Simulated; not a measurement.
# By hand: energy of the reaction between neutral defects in Si (diamond, Fd-3m)

We look at the energy of the reaction between neutral defects in Si (diamond, Fd-3m). Reaction: cell B + cell C → cell A + 64 Si (diamond). A negative value means that the right-hand side lies lower.

A: a supercell of 64 sites of Si (diamond, Fd-3m) with one empty Si site amid 3 Si and the Ge; Ge on a Si site (3 Si at 2.45–2.49 Å); the closest two of these centres are 2.0 Å apart; spin state with PBE: run without spin.

B: a supercell of 64 sites of Si (diamond, Fd-3m) with Ge on a Si site (4 Si at 2.41 Å); spin state with PBE: run without spin.

C: a supercell of 64 sites of Si (diamond, Fd-3m) with one empty Si site amid 4 Si; spin state with PBE: run without spin.

The program with PAW potentials; structures come from PBE relaxations, nuclei static, no net charge. The program runs with its default PAW set. Other levels take these structures. The lattices are those relaxed with PBE, so at other levels the solids can be strained, which adds to the spread. Larger cells are relaxed from a start prepared with the learned potential CHGNet till forces fall under 0.03 eV/Å, which some starts already meet. A dispersion term (D3(BJ), or D4 for r2SCAN) was computed beside these levels and is taken off wherever the name lacks it. The PAW files were made for PBE and serve at the other functionals too. Space groups of crystals are read within 0.01 Å. Cell A has symmetry Cm within 0.02 Å and got no random move, so less symmetric positions, which may lie lower, weren't tried. Cell B has symmetry P-43m within 0.02 Å and got no random move, so less symmetric positions, which may lie lower, weren't tried. Cell C has symmetry P-42m within 0.02 Å and got no random move, so less symmetric positions, which may lie lower, weren't tried.

Total energies of the cells in eV, at zero smearing width. They compare only within one column; the weights balance every element.

```csv
cell,atoms,weight,r2SCAN,r2SCAN+D4
A: Si:Ge_Si + V_Si,63,+1,-43920.97502,-43928.40441
B: Si:Ge_Si,64,−1,-44563.87351,-44571.36708
C: Si:V_Si,63,−1,-40256.91709,-40264.35601
Si (diamond),64,+1,-40900.05066,-40907.53775
```

r2SCAN: (-43920.97502) − (-44563.87351) − (-40256.91709) + (-40900.05066) = -0.235 eV.

r2SCAN+D4: (-43928.40441) − (-44571.36708) − (-40264.35601) + (-40907.53775) = -0.219 eV.

What follows from the r2SCAN value: Per mole of the reaction as written, -0.235 eV × 96.485 = -22.7 kJ.
